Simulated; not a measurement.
**CsCl-type RbCl (model structure): properties by level of theory**

```json
[
 {"level (code)": "LDA", "lattice parameter a (Å)": "3.786", "formation enthalpy (eV/atom)": "___"},
 {"level (code)": "PBE", "lattice parameter a (Å)": "4.001", "formation enthalpy (eV/atom)": "___"},
 {"level (code)": "PBEsol", "lattice parameter a (Å)": "3.887", "formation enthalpy (eV/atom)": "___"}
]
```

Question: What belongs in the gaps?

Answer: 
- LDA, formation enthalpy (eV/atom): -2.116
- PBE, formation enthalpy (eV/atom): -1.924
- PBEsol, formation enthalpy (eV/atom): -1.955

The program's density-functional and Hartree–Fock values are scalar-relativistic unless marked +SOC, with PAW data made under PBE.

Computed values are for the static lattice.

A model structure was made by putting elements into a prototype or built by hand; it is no filed structure, need not be a known phase, and can be a saddle point held by its symmetry.
